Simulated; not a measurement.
Given:

Host crystal: anatase TiO2, with a band gap (PBE, scalar-relativistic without spin-orbit coupling).

End structure of Si on the 1x1 (101) surface of anatase TiO2 (cut with top plane O), one in a 2x1 cell, started at the site 'top O':

```
CELL_PARAMETERS angstrom
      7.59752     0.00000     0.00000
      1.89938     5.20899     0.00000
      0.00000     0.00000    28.50000
ATOMIC_POSITIONS crystal
  O  0.14089 0.43645 0.33526
  O  0.64089 0.43645 0.33526
  Ti 0.06428 0.74287 0.36727
  Ti 0.56428 0.74287 0.36727
  O  0.28898 0.84409 0.35911
  O  0.78898 0.84409 0.35911
  O  0.46828 0.12690 0.38395
  O  0.96828 0.12690 0.38395
  Ti 0.19890 0.20438 0.38398
  Ti 0.69890 0.20438 0.38398
  O  0.11103 0.55589 0.41952
  O  0.61103 0.55589 0.41952
  O  0.21927 0.12291 0.45736
  O  0.71927 0.12291 0.45736
  Ti 0.13576 0.45659 0.48893
  Ti 0.63538 0.45887 0.48979
  O  0.36545 0.53931 0.49152
  O  0.86498 0.53891 0.49092
  O  0.04248 0.83092 0.50854
  O  0.54238 0.82960 0.50870
  Ti 0.27249 0.90736 0.51146
  Ti 0.77321 0.90928 0.50982
  O  0.18578 0.25335 0.54262
  O  0.68979 0.24410 0.54284
  O  0.29551 0.82068 0.58117
  O  0.79687 0.80772 0.57993
  Ti 0.21060 0.14398 0.61213
  Ti 0.71310 0.15320 0.61549
  O  0.44169 0.22881 0.61578
  O  0.94409 0.22662 0.61628
  O  0.11522 0.52886 0.63960
  O  0.62348 0.51246 0.64083
  Ti 0.34868 0.58902 0.63394
  Ti 0.84732 0.61574 0.63171
  O  0.26114 0.96280 0.67205
  O  0.76807 0.92052 0.66463
  Si 0.30882 0.77245 0.71802
```

Set-up: 37 atoms, 9.4 Å thick at the start under the adsorbate (thin: gaps and levels are the slab's own); mesh 3x4x1; 0.01 eV smearing; dipole correction on; 14 atoms held, the rest relaxed; no symmetry held; spin-polarised, no spin-orbit, no U, no dispersion correction. The starting moment vanished. At the end it is bonded to O + Ti. In PBE it is, or lies within 0.03 eV of, the lowest of the starts that converged.

A negative adsorption energy means that the adsorbate is more stable on the surface than in its reference.

Estimate the gap of the slab on its k-mesh that the program with PBE returns for this input.

0.22 eV

Give the highest filled level below the top vacuum level at the level PBE.

4.48 eV

Estimate the change of the step from the bottom to the top vacuum level, against the clean slab that PBE returns for this input.

-0.72 eV

Estimate the adsorption energy per Si atom against bulk silicon (not a free atom) that PBE returns for this input.

1.82 eV
